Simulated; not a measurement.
System: rutile NiF₂. Method: rVV10 (PAW).

Run with plane-wave cutoff 520 eV, 8×8×12 k mesh (along the axes of the cell as run), Fermi–Dirac smearing 0.01 eV, spin-polarised with parallel moments, scalar-relativistic PAW data made under PBE.

Shape and atoms are relaxed at each volume.

Pressure at four volumes; x = ln(V/11.468 Å³). One pressure is withheld.

```tsv
V (Å³/atom)	x	P (GPa)
11.009	-0.0408	?
11.238	-0.0203	2.44
11.468	0.0000	0.00
11.926	0.0392	-4.08
```

Pass a parabola P(x) through the three rows shown, estimate the bulk modulus and its pressure derivative near zero pressure, and predict the withheld pressure.

Slopes between the rows: (0.00 − (2.44))/(0.0000 − (-0.0203)) = -120.20 and (-4.08 − (0.00))/(0.0392 − (0.0000)) = -104.08 GPa. Their difference over the span 0.0595 is c = 16.12/0.0595 = 270.9 GPa, so P(x) = 2.44 + (-120.20)(x − (-0.0203)) + 270.9 (x − (-0.0203))(x − (0.0000)). At the middle row B = −dP/dx = −[-120.20 + 270.9 × 0.0203] = 114.7 GPa, and B′ = dB/dP = 2c/B = 4.7. At x = -0.0408 the parabola gives 5.13 GPa; the run gives 5.17 GPa. The Birch–Murnaghan fit to the energies at all volumes has B0 = 115 GPa and B′ = 4.9.

Note: the magnetic order was assumed, not searched for or taken from measurement; without U or exact exchange, gaps and moments of open d shells tend to come out too small; the bulk modulus comes from volumes at which shape and atoms were relaxed.

The program is an electronic-structure code.
